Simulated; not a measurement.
Take Eu in the bcc (W type) structure (space group Im-3m, No. 229; ferromagnetic) as the base.

```yaml
crystal:
  lattice:
    - [-2.19037, 2.19037, 2.19037]
    - [2.19037, -2.19037, 2.19037]
    - [2.19037, 2.19037, -2.19037]
  atoms:
    - { symbol: Eu, position: [0.00000, 0.00000, 0.00000] }
```

Cartesian axes are those of the cell as printed.

Calculations: PBE, without spin-orbit coupling, earlier PAW set.

For the base:

| Property | Result |
|---|---|
| Largest site moment | 7.01 μB |

One thing is altered: a free-standing slab of 5 layers (5 atoms, 1 a layer) is cut normal to [110], with 15 Å of vacuum and the in-plane cell held at bulk.

Task: Predict the new change of the spacing d12 from its bulk value of 3.098 Å and largest site moment.

Result: The change of the spacing d12 from its bulk value of 3.098 Å comes out as -2.5 %; the largest site moment increases by 0.07 μB, from 7.01 μB to 7.08 μB.

Other magnetic orders, which the real material may have, were not ruled out. The state of the 4f shell was not checked for lower solutions. No phonon test of stability was made.
